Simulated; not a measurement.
**CsPbI3, response to strain**

Consider CsPbI$_{3}$ in the cubic perovskite structure (space group Pm-3m, No. 221; a = 6.333 Å). Axes: x, y, z lie along the cube axes.

Strains are applied to the cell and any free atomic positions relax; under biaxial strain the out-of-plane vector relaxes too; under stress the whole cell relaxes.

Level of theory: DFT with r2SCAN, PAW potentials and a 500 eV plane-wave cutoff, no spin-orbit coupling.

Notes on the quantities. pressure: mean of the normal stresses, compression positive.

| change | pressure | space group | volume per atom | gap character |
|---|---|---|---|---|
| base | 0.00 GPa | Pm-3m (No. 221) | 50.79 Å³ | direct at R |
| biaxial strain +4.76 %, plane normal [001], relaxed out of plane | (withheld) | P4/mmm (No. 123) | 55.12 Å³ | direct at A |
| biaxial strain −0.30 %, plane normal [110], relaxed out of plane | 0.06 GPa | Cmmm (No. 65) | 50.62 Å³ | direct at T |
| isotropic strain −2.87 % | (withheld) | Pm-3m (No. 221) | 46.54 Å³ | direct at R |
| isotropic strain +0.24 % | (withheld) | Pm-3m (No. 221) | 51.16 Å³ | direct at R |
| uniaxial strain ε_xx = −2.48 % | 0.47 GPa | P4/mmm (No. 123) | 49.53 Å³ | direct at A |
| tensor shear ε_yz = −1.39 % | 0.00 GPa | Cmmm (No. 65) | 50.78 Å³ | direct at T |
| tensor shear ε_xz = −0.99 % | 0.00 GPa | Cmmm (No. 65) | 50.79 Å³ | direct at T |
| uniaxial stress, 1 GPa compression along z | – | P4/mmm (No. 123) | 49.91 Å³ | direct at A |

**Question.** What belongs in the blanks?

**Answer.** 
- biaxial strain +4.76 %, plane normal [001], relaxed out of plane, pressure: -1.01 GPa
- isotropic strain −2.87 %, pressure: 1.78 GPa
- isotropic strain +0.24 %, pressure: -0.12 GPa

Spin-orbit coupling, missing from the scalar runs, can matter with I and Pb. Beyond what the load breaks, stability against distortions was not tested. Many cubic perovskites are stable only at high temperature; tilts and polar distortions were not tested. This is not the structure that CsPbI3 has at room temperature and ambient pressure. k-point labels follow each cell's own Brillouin zone.
